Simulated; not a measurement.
Base system: C in the diamond structure (space group Fd-3m, No. 227; a = 3.560 Å). Axes: x, y, z lie along the cube axes.

Calculations: plane-wave PAW DFT at the r2SCAN level (unnamed code 500 eV), without spin-orbit coupling.

A first run, uniaxial strain ε_xx = +1.50 %, gives secant values C11 ≈ 1100 GPa and C12 ≈ 110 GPa from its stress. A second run applies uniaxial stress, 5 GPa compression along x.

Task: What does linear elasticity predict for Young's modulus in the second run, and what does the run give?

Result: Linear elasticity: (C11 − C12)(C11 + 2 C12)/(C11 + C12) = 1100 GPa. The run gives 1100 GPa; any difference comes from nonlinear terms at these strains and numerical noise.

Stability under load was not tested beyond the relaxation.
